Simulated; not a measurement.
# Band gap of zinc-blende LiH (model structure) at several levels of theory

No measured value is used here.

```csv
level (code),value (eV),cell (Å³/atom)
LDA,4.06,9.13
PBE,4.20,9.85
PBEsol,4.01,9.64
r²SCAN,4.72,9.89
HSE06,5.27,9.75
PBE0,5.96,9.89
```

Computed values are for a static lattice.  LDA, PBE, PBEsol, r²SCAN, HSE06, PBE0: the gap is read on the k mesh or supercell of the run alone and can be too large. Values are at the level's own equilibrium cell; PBE0 at the r²SCAN cell. K meshes differ between the levels. The program's density-functional and Hartree–Fock values are scalar-relativistic unless marked +SOC, with PAW data made under PBE.

A model structure was made by putting elements into a prototype or built by hand; it is no filed structure, need not be a known phase, and can be a saddle point held by its symmetry.

The program is a first-principles code.
